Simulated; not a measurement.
# ScAl3: response to strain

Base system: ScAl₃ in the Cu3Au type structure (space group Pm-3m, No. 221; relaxed with 0.1 eV smearing).

```yaml
crystal:
  lattice:
    - [4.10667, 0.00000, 0.00000]
    - [0.00000, 4.10667, 0.00000]
    - [0.00000, 0.00000, 4.10667]
  atoms:
    - { symbol: Sc, position: [0.00000, 0.00000, 0.00000] }
    - { symbol: Al, position: [0.00000, 0.50000, 0.50000] }
    - { symbol: Al, position: [0.50000, 0.00000, 0.50000] }
    - { symbol: Al, position: [0.50000, 0.50000, 0.00000] }
```

Cartesian axes are those of the cell as printed.

Strains are applied to the cell and any free atomic positions relax.

Level of theory: PBE, PAW, cutoff 420 eV, without spin-orbit coupling.

Notes on the quantities. energy relative to the base: free energy F.

| uniaxial strain ε_zz (%) | energy relative to the base (meV/atom) |
|---|---|
| 0 | 0.0 |
| 0.6 | 0.3 |
| 1.2 | 1.4 |
| 1.8 | ? |
| 2.4 | 5.3 |
| 3 | 8.2 |

### Question
Fit ΔE = Aε² + Bε³ (ε in %) to the rows shown and predict the withheld row.

### Answer
Least squares on the printed values gives A = 0.972 and B = -0.021 meV/atom (largest residual 0.0 meV/atom); this predicts 3.0 meV/atom, and the run gives 3.0 meV/atom, in agreement.

No phonon test of stability was made. The final runs are not spin-polarised.
